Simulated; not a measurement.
Consider this model of molten In₉Ga₉Zn₉O₃₈Sn. The frame is taken from the liquid, at a set temperature of 2300 K (mean kinetic temperature of the stretch 2337 K), run with the CHGNet potential and a short-range wall. O atoms were pushed apart under 1.9 Å during the dynamics, to hinder bonds among them. The volume is set by the preparation, not predicted. It is a model cell: composition and starting density were chosen by hand, and all elements were melted together. Levels lie close to the Fermi energy in this frame, and no moments were tried. The stretch lasted under a few ps.

```yaml
crystal:
  lattice:
    - [9.42045, 0.00000, 0.00000]
    - [0.00000, 9.42045, 0.00000]
    - [0.00000, 0.00000, 9.42045]
  atoms:
    - { symbol: In, position: [0.04774, 0.90575, 0.69974] }
    - { symbol: In, position: [0.41670, 0.59252, 0.06610] }
    - { symbol: In, position: [0.28808, 0.23363, 0.19903] }
    - { symbol: In, position: [0.52046, 0.38049, 0.38072] }
    - { symbol: In, position: [0.83510, 0.49377, 0.49123] }
    - { symbol: In, position: [0.12800, 0.73317, 0.08689] }
    - { symbol: In, position: [0.75463, 0.26739, 0.74490] }
    - { symbol: In, position: [0.71264, 0.88541, 0.62928] }
    - { symbol: In, position: [0.83883, 0.00519, 0.97383] }
    - { symbol: Ga, position: [0.07911, 0.56552, 0.71802] }
    - { symbol: Ga, position: [0.08471, 0.25629, 0.61802] }
    - { symbol: Ga, position: [0.52242, 0.06524, 0.20120] }
    - { symbol: Ga, position: [0.88991, 0.77239, 0.40841] }
    - { symbol: Ga, position: [0.20190, 0.01299, 0.96373] }
    - { symbol: Ga, position: [0.05745, 0.10912, 0.33502] }
    - { symbol: Ga, position: [0.55778, 0.73809, 0.36825] }
    - { symbol: Ga, position: [0.57479, 0.45127, 0.68920] }
    - { symbol: Ga, position: [0.78702, 0.59214, 0.17518] }
    - { symbol: Zn, position: [0.53009, 0.89436, 0.97021] }
    - { symbol: Zn, position: [0.67833, 0.27860, 0.06099] }
    - { symbol: Zn, position: [0.29436, 0.84115, 0.29157] }
    - { symbol: Zn, position: [0.39782, 0.07952, 0.53204] }
    - { symbol: Zn, position: [0.05968, 0.35198, 0.97060] }
    - { symbol: Zn, position: [0.75459, 0.16982, 0.44527] }
    - { symbol: Zn, position: [0.74423, 0.57550, 0.91993] }
    - { symbol: Zn, position: [0.19457, 0.51116, 0.33236] }
    - { symbol: Zn, position: [0.35200, 0.71735, 0.61937] }
    - { symbol: O, position: [0.72810, 0.41563, 0.26386] }
    - { symbol: O, position: [0.36225, 0.45743, 0.25608] }
    - { symbol: O, position: [0.03476, 0.38975, 0.76403] }
    - { symbol: O, position: [0.18693, 0.53355, 0.98140] }
    - { symbol: O, position: [0.55889, 0.32303, 0.89008] }
    - { symbol: O, position: [0.57617, 0.10221, 0.65985] }
    - { symbol: O, position: [0.71530, 0.87171, 0.86699] }
    - { symbol: O, position: [0.08161, 0.05475, 0.13712] }
    - { symbol: O, position: [0.23086, 0.23045, 0.98114] }
    - { symbol: O, position: [0.52522, 0.73861, 0.18416] }
    - { symbol: O, position: [0.46259, 0.20987, 0.08331] }
    - { symbol: O, position: [0.88614, 0.64730, 0.01786] }
    - { symbol: O, position: [0.27649, 0.68064, 0.38873] }
    - { symbol: O, position: [0.36262, 0.03431, 0.29804] }
    - { symbol: O, position: [0.03777, 0.52409, 0.54333] }
    - { symbol: O, position: [0.74552, 0.65633, 0.33995] }
    - { symbol: O, position: [0.67412, 0.03648, 0.09187] }
    - { symbol: O, position: [0.18415, 0.71996, 0.74886] }
    - { symbol: O, position: [0.20154, 0.08791, 0.67387] }
    - { symbol: O, position: [0.47412, 0.85529, 0.51240] }
    - { symbol: O, position: [0.58670, 0.16508, 0.37194] }
    - { symbol: O, position: [0.65624, 0.33033, 0.55952] }
    - { symbol: O, position: [0.40605, 0.99552, 0.85787] }
    - { symbol: O, position: [0.75584, 0.48389, 0.73831] }
    - { symbol: O, position: [0.93277, 0.27144, 0.49966] }
    - { symbol: O, position: [0.04254, 0.92605, 0.43844] }
    - { symbol: O, position: [0.62381, 0.49712, 0.04885] }
    - { symbol: O, position: [0.87167, 0.25680, 0.96132] }
    - { symbol: O, position: [0.16940, 0.28587, 0.35861] }
    - { symbol: O, position: [0.51763, 0.58397, 0.49034] }
    - { symbol: O, position: [0.73306, 0.92792, 0.42227] }
    - { symbol: O, position: [0.32005, 0.33005, 0.64873] }
    - { symbol: O, position: [0.99601, 0.68124, 0.28050] }
    - { symbol: O, position: [0.30994, 0.82190, 0.06295] }
    - { symbol: O, position: [0.03026, 0.90254, 0.93695] }
    - { symbol: O, position: [0.89158, 0.06333, 0.71588] }
    - { symbol: O, position: [0.45957, 0.57119, 0.81520] }
    - { symbol: O, position: [0.87453, 0.73915, 0.61691] }
    - { symbol: Sn, position: [0.38803, 0.20730, 0.82724] }
```

The numbers are results of PBE, scalar-relativistic without spin-orbit coupling (plane waves to 420 eV, PAW), not measurements. Sampling: the zone centre alone; Fermi-Dirac width 0.1 eV; no spin polarisation. One k-point is coarse where levels lie close to the Fermi energy, as here: forces can move by some tenths of an eV/Å on a denser mesh.

Task: What static pressure (without the ions' kinetic part) does the frame have on this sampling and cutoff?

Result: 7.34 GPa

Task: List the forces that the calculation returns.

Result: 
```
atom     Fx     Fy     Fz
----  -----  -----  -----
In1    0.28  -0.22  -1.55
In2   -0.42  -1.99  -2.09
In3   -0.14   0.72  -1.76
In4    1.07   0.85  -0.17
In5   -0.86  -1.15  -0.11
In6   -5.92  -2.89  -0.73
In7    2.83  -4.88   2.68
In8   -2.18   2.24   3.13
In9    3.29   1.36  -1.24
Ga10   0.89   0.90   1.32
Ga11   2.28   0.10   1.35
Ga12   2.27   0.18   1.62
Ga13   1.44   4.33   1.36
Ga14   0.22  -0.35   0.98
Ga15  -0.42  -1.62   0.36
Ga16   0.08   0.31   2.29
Ga17  -5.82   3.78   1.40
Ga18   0.67  -2.13  -2.15
Zn19   1.40  -0.82  -0.06
Zn20   0.14   0.94   0.69
Zn21   0.15   1.54   0.22
Zn22   0.96  -0.70   0.28
Zn23  -0.24   0.67  -0.48
Zn24   3.11  -1.41   1.03
Zn25  -0.89   0.32  -3.95
Zn26  -2.98   0.45   2.00
Zn27   0.53  -0.51  -0.35
O28    0.89  -1.64   0.88
O29    1.36  -1.18  -2.48
O30   -0.15  -2.23   1.15
O31   -0.01   0.36   1.58
O32    0.52  -0.83  -3.69
O33   -0.22  -0.22   0.59
O34   -2.12  -1.86  -1.34
O35    0.07   0.70   2.05
O36   -1.17  -1.27  -1.66
O37    0.71   1.47  -0.93
O38    1.33  -0.36   0.85
O39    2.01   0.90   1.56
O40   -0.14   0.55   1.26
O41   -1.97  -0.90   1.20
O42    1.09  -0.08  -3.47
O43   -1.49   1.75   3.79
O44   -0.91  -0.06   1.21
O45    0.31   1.27  -0.78
O46   -0.62   0.00  -0.33
O47   -0.30   0.27   1.00
O48   -3.58  -0.16  -2.65
O49   -0.05   1.29  -1.52
O50   -2.72   0.62   0.53
O51    1.93   2.12   0.08
O52   -1.51  -1.39  -1.29
O53    0.28   1.68  -0.23
O54   -0.46   0.71   1.50
O55   -1.17  -0.82   0.34
O56   -2.05  -0.69   1.54
O57    0.44  -1.59   1.44
O58    1.23  -0.35  -1.63
O59    0.82  -0.60   0.37
O60    1.75  -1.42  -2.31
O61    1.40   2.20  -0.46
O62    1.65  -0.49  -0.99
O63   -1.01   0.58   0.26
O64    0.31   0.77  -1.16
O65    0.83  -0.25  -0.66
Sn66   0.96   1.15  -1.69
```
(forces in eV/Å)
